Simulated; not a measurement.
Starting structure for a constructed model of the (111) surface of silicon, (√3x√3)R30° Bi adatom at T4 (bottom of the slab: 3 H on 3 bottom sites).

```xyz
28
Lattice="5.8018 3.3497 0.0000 -5.8018 3.3497 0.0000 0.0000 0.0000 30.0000" Properties=species:S:1:pos:R:3 pbc="T T T"
Si     0.0000     0.0000     9.6578
Si    -1.9339     3.3497     9.6578
Si     1.9339     3.3497     9.6578
Si    -3.8679     2.2331    10.4474
Si     0.0000     2.2331    10.4474
Si     3.8679     2.2331    10.4474
Si    -3.8679     2.2331    12.8159
Si     0.0000     2.2331    12.8159
Si     3.8679     2.2331    12.8159
Si    -1.9339     1.1166    13.6055
Si     1.9339     1.1166    13.6055
Si     0.0000     4.4662    13.6055
Si    -1.9339     1.1166    15.9741
Si     1.9339     1.1166    15.9741
Si     0.0000     4.4662    15.9741
Si     0.0000     0.0000    16.7636
Si    -1.9339     3.3497    16.7636
Si     1.9339     3.3497    16.7636
Si     0.0000     0.0000    19.1322
Si    -1.9339     3.3497    19.1322
Si     1.9339     3.3497    19.1322
Si    -3.8679     2.2331    19.9217
Si     0.0000     2.2331    19.9217
Si     3.8679     2.2331    19.9217
H      0.0000     0.0000     8.1778
H     -1.9339     3.3497     8.1778
H      1.9339     3.3497     8.1778
Bi     0.0000     0.0000    21.8222
```

The numbers are results of PBE (plane waves to 420 eV, PAW), not measurements.

Slab: 28 atoms, 13.6 Å thick at the start with caps and adatoms (thin: gaps and levels are the slab's own); k 5x5x1, smearing 0.025 eV, dipole-corrected; 6 atoms held, the rest relaxed; start symmetry kept, larger cells not searched; no spin, no spin-orbit, no U. Held atoms (counted from 1): 1, 2, 3, 4, 5, 6.

### Question
Which atoms move most when this structure relaxes, how far, and what energy is gained?

### Answer
the energy falls by 1.04 eV. In PBE it is, or lies within 0.01 eV a 1x1 cell of, the lowest of the 2 structures of its composition computed so far; subsurface sites and larger cells were not tried. Moves over a fifth of the largest (Å, atoms counted from 1):

```csv
atom,Δx,Δy,Δz
Si19,0.00,0.00,-0.42
Si16,0.00,0.00,-0.32
Si22,-0.19,0.11,0.00
Si23,0.00,-0.22,0.00
Si24,0.19,0.11,0.00
Si20,0.00,0.00,0.21
Si21,0.00,0.00,0.21
Si17,0.00,0.00,0.13
Si18,0.00,0.00,0.13
Bi28,0.00,0.00,0.09
```

Path of the relaxation:

| step | E − E_final (eV) | largest force component (eV/Å) |
|---|---|---|
| 1 | 1.044 | 3.065 |
| 2 | 0.355 | 0.799 |
| 3 | 0.012 | 0.436 |
| 4 | 0.000 | 0.047 |
| 5 | 0.000 | 0.013 |
